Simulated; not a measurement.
P, response to strain and stress

The reference is P in the black-P type structure (space group Cmce, No. 64).

```yaml
crystal:
  lattice:
    - [1.65108, -5.34538, 0.00000]
    - [1.65108, 5.34538, 0.00000]
    - [0.00000, 0.00000, 4.46666]
  atoms:
    - { symbol: P, position: [0.40092, 0.59908, 0.58510] }
    - { symbol: P, position: [0.59908, 0.40092, 0.41490] }
    - { symbol: P, position: [0.90092, 0.09908, 0.91490] }
    - { symbol: P, position: [0.09908, 0.90092, 0.08510] }
```

Cartesian axes are those of the cell as printed.

Atoms relax in every strained cell; under biaxial strain the out-of-plane vector relaxes, under stress the whole cell.

Method: r2SCAN+rVV10, without spin-orbit coupling.

Notes on the quantities. band gap: "under 0.05 eV" is uncertain, since the edges found look like a band crossing or inverted bands. It can't be told from zero here, so a step between the two is no sign that strain closes a gap.

```tsv
change	band gap	pressure	shortest interatomic distance
base	under 0.05 eV	0.0 GPa	2.213 Å
biaxial strain −3.48 %, plane normal [001]	zero	3.3 GPa	2.184 Å
biaxial strain −2.64 %, plane normal [001]	zero	2.4 GPa	2.191 Å
biaxial strain −0.56 %, plane normal [001]	zero	0.5 GPa	2.208 Å
biaxial strain +0.48 %, plane normal [001]	zero	-0.4 GPa	2.217 Å
isotropic strain −1.65 %	zero	2.4 GPa	2.196 Å
isotropic strain +1.01 %	0.17 eV	-1.27 GPa	2.223 Å
uniaxial strain ε_yy = −2.24 %	zero	0.5 GPa	2.213 Å
tensor shear ε_yz = +0.69 %	under 0.05 eV	0.01 GPa	2.213 Å
tensor shear ε_xy = −0.63 %	under 0.05 eV	0.00 GPa	2.213 Å
```

Gaps are Kohn–Sham eigenvalue differences; semilocal functionals usually give less than the measured gap. Relaxations can't break the symmetry they start with, and stability was not tested. A zero or small gap at this level can be the functional's error rather than a property of the material.
